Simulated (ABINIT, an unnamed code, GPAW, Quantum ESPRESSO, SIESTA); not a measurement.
## One structure in several programs: Na (P6_3/mmc, 4 atoms in the cell)

Self-consistent single point.

```yaml
crystal:
  lattice:
    - [4.61321, 0.00000, 0.00000]
    - [-2.30660, 3.99516, 0.00000]
    - [0.00000, 0.00000, 8.66013]
  atoms:
    - { symbol: Na, position: [0.66667, 0.33333, 0.75000] }
    - { symbol: Na, position: [0.33333, 0.66667, 0.25000] }
    - { symbol: Na, position: [0.00000, 0.00000, 0.00000] }
    - { symbol: Na, position: [0.00000, 0.00000, 0.50000] }
```

All programs got the same cell, k-point mesh and kind of occupations (in the unnamed code's words: kpoints.mp_grid.grid = 6 6 3; scf.occupations.method = fermi_dirac; scf.occupations.width = 0.1 eV); potentials, basis and cutoffs are each program's usual ones.

| code | model | pressure (GPa) | k-points | cutoff |
|---|---|---|---|---|
| SIESTA | GGA PBE, numerical atomic orbitals DZP, PseudoDojo PBE standard norm-conserving potentials (rewritten from UPF to PSML) | 0.06 | 60 | grid 400 Ry |
| unnamed code | PBE, PAW files | 0.07 | 14 | default |
| ABINIT | PBE, PAW (JTH v2.0 PBE PAW) | -0.25 | 14 | 60 Ry |
| GPAW | PBE, GPAW PAW datasets PBE (gpaw-data 1.0.1) | 0.08 | 14 | 850 eV |
| Quantum ESPRESSO | PBE, SSSP 1.1.2 precision (PBE) pseudopotentials | -0.04 | 14 | 75 Ry |

The spread over the programs that give each value: pressure within 0.33 GPa.

The starting cell comes from a database of computed structures (which also holds hypothetical and non-ambient phases and stackings), without a prior relaxation at this level.

Question: Why do the programs differ, and what cannot be compared?

Answer: Differences of this kind can come from the potentials, where these differ, and from what each basis and cutoff leave unconverged. The valence holds different numbers of electrons (SIESTA 36, the unnamed code 36, ABINIT 36, GPAW 28, Quantum ESPRESSO 36). The zero of total energies and Fermi levels follows the potentials and each program's conventions, so they are not compared here. SIESTA uses small atom-centred bases, whose incompleteness enters pressures, forces and empty levels differently from a plane-wave cutoff. The unnamed code's pressure is given at a fixed set of plane waves, as the other plane-wave codes print theirs. The programs reduce the same mesh by symmetry to different extents, which changes the work and not the result.

Left out of this page: Elk and FLEUR (not drawn, or without a comparable value).

Keys are those of the unnamed code.
